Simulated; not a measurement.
A set of cells, compared by their size of the site moment on Ni.

Cell A: a stack of composition Ni5C2 built on Ni (fcc, Fm-3m) (111), with 5 atoms on that crystal's sites, 7 atoms, hexagonal cell of 2.46 Å (5.2 Å²), symmetry P3m1, 11.1 Å thick under 15 Å of vacuum, in-plane vectors held at the crystal's, which may strain the added film; planes from bottom to top: Ni × 5 | C2, its two faces unlike (dipole correction applied); spin state with PBE: parallel moments, net moment 3.2 μB a cell, k-point mesh 21×21×1.
```
CELL_PARAMETERS angstrom
      2.46070     0.00000     0.00000
     -1.23035     2.13102     0.00000
      0.00000     0.00000    26.12716
ATOMIC_POSITIONS crystal
  Ni 0.00000 0.00000 0.29518
  Ni 0.33333 0.66667 0.37203
  Ni 0.66667 0.33333 0.44903
  Ni 0.00000 0.00000 0.52598
  Ni 0.33333 0.66667 0.60268
  C  0.33333 0.66667 0.72117
  C  0.00000 0.00000 0.72123
```

Cell B: a stack of composition NiC4 on in-plane vectors slightly shorter than those of relaxed Ni (fcc, Fm-3m) (111), not a cut of that crystal, 5 atoms, hexagonal cell of 2.45 Å (5.2 Å²), symmetry P6/mmm, 6.7 Å thick under 13 Å of vacuum, so it may be strained; planes from bottom to top: C2 | Ni | C2; a model cell; spin state with PBE: net moment 0.8 μB a cell, k-point mesh 21×21×1.
```xyz
5
Lattice="2.4488 0.0000 0.0000 -1.2244 2.1208 0.0000 0.0000 0.0000 19.9498" Properties=species:S:1:pos:R:3 pbc="T T T"
C      0.0000     0.0000     6.6182
C      0.0000     1.4138     6.6182
Ni     1.2244     0.7069     9.9749
C      0.0000     0.0000    13.3316
C      0.0000     1.4138    13.3316
```

Plane-wave PAW calculations with the program, its default PAW set, cutoff 420 eV, 500 eV for r2SCAN. The structures are at rest with PBE+D3(BJ), within the held lattices; other levels are single points on them. Neutral cells; Fermi-Dirac smearing of at most 0.10 eV in the solids, energies taken to zero width. The lattices are those relaxed with PBE+D3(BJ) or held as stated, so at other levels the solids can be strained, which adds to the spread. Cells are local rest points, mostly with their start's symmetry. No search over spin orders was made beyond those shown. No correction for cell size. A dispersion term ran beside these levels; it doesn't touch the electrons. Spin density integrated in a sphere around each atom; mean over the atoms, with the range where they differ.

Values (μB):

```
system                  PBE               r2SCAN
------  -------------------  -------------------
A       0.68 (0.66 to 0.69)  0.83 (0.78 to 0.87)
B                      0.86                 1.04
```

With PBE the value of B exceeds that of A by 0.18 μB. With r2SCAN the value of B exceeds that of A by 0.21 μB.
